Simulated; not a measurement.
## Response to strain in CoSi

Consider CoSi (space group P2_13, No. 198; non-magnetic).

```
CoSi
1.0
    4.43111     0.00000     0.00000
    0.00000     4.43111     0.00000
    0.00000     0.00000     4.43111
Co Si
4 4
Direct
  0.14502   0.14502   0.14502
  0.64502   0.35498   0.85498
  0.85498   0.64502   0.35498
  0.35498   0.85498   0.64502
  0.84316   0.84316   0.84316
  0.34316   0.65684   0.15684
  0.15684   0.34316   0.65684
  0.65684   0.15684   0.34316
```

Cartesian axes are those of the cell as printed.

Strains are applied to the cell and any free atomic positions relax; under biaxial strain the out-of-plane vector relaxes too; under stress the whole cell relaxes.

The values are results of PBE (plane waves to 420 eV, PAW, no SOC), earlier PAW set, not measurements.

Notes on the quantities. energy relative to the base: free energy F; pressure: mean of the normal stresses, compression positive.

| change | energy relative to the base | shortest interatomic distance | pressure |
|---|---|---|---|
| base | 0 meV/atom | 231.7 pm | 0.0 GPa |
| biaxial strain +1.30 %, plane normal [001], relaxed out of plane | +4.4 meV/atom | 232.1 pm | -3.2 GPa |
| uniaxial strain ε_yy = −1.27 % | +2.1 meV/atom | 230.9 pm | 2.9 GPa |
| uniaxial strain ε_zz = −4.59 % | (withheld) | (withheld) | (withheld) |
| uniaxial strain ε_zz = −1.66 % | +3.6 meV/atom | 230.6 pm | 3.9 GPa |
| uniaxial stress, 3 GPa tension along z | +1.2 meV/atom | 231.9 pm | – |
| tensor shear ε_xz = +2.24 % | +8.2 meV/atom | 228.9 pm | 0.3 GPa |

Problem. What belongs in the blanks?

Solution. 
- uniaxial strain ε_zz = −4.59 %, energy relative to the base: +31 meV/atom
- uniaxial strain ε_zz = −4.59 %, shortest interatomic distance: 225.7 pm
- uniaxial strain ε_zz = −4.59 %, pressure: 12.1 GPa

Beyond what the load breaks, stability against distortions was not tested. Seeded moments were not kept for the base. All final runs are without spin polarisation.

The program is a quantum-chemistry and plane-wave code.
